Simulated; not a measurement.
Consider a (001) superlattice of 4 unit cells of PbTiO3 and 4 of SrVO3 (both in the cubic perovskite type), in-plane lattice that of SrTiO3; the last plane of SrVO3 is replaced by that of PbTiO3, so both interfaces are alike; the cell holds Pb4O24Ti5Sr4V3 (PbTiO3 held in this type, which need not be the stable form; untilted and non-polar, as the cell's symmetry holds it, where a distortion can lie lower).

The numbers are results of PBE (plane waves to 420 eV, PAW), not measurements. Scalar-relativistic, without spin–orbit coupling; the runs are not spin-polarised; with elements this heavy it can move edges by tenths of an eV. Its k-point mesh 9×9×1, Fermi–Dirac width 0.05 eV.

**Question.** Predict its period.

**Answer.** 
| Item | Result |
|---|---|
| period | 31.32 Å |
| in-plane lattice vector | 3.936 Å |
| strain of bulk PbTiO3 held on this lattice, in plane and along the normal | -0.76 %, then +0.65 % |
| strain of bulk SrVO3 held on this lattice, in plane and along the normal | +2.03 %, then -1.38 % |
| band offsets | not given, since the middle of a layer isn't like its bulk (the averaged potential bends, or planes rumple or pair) |
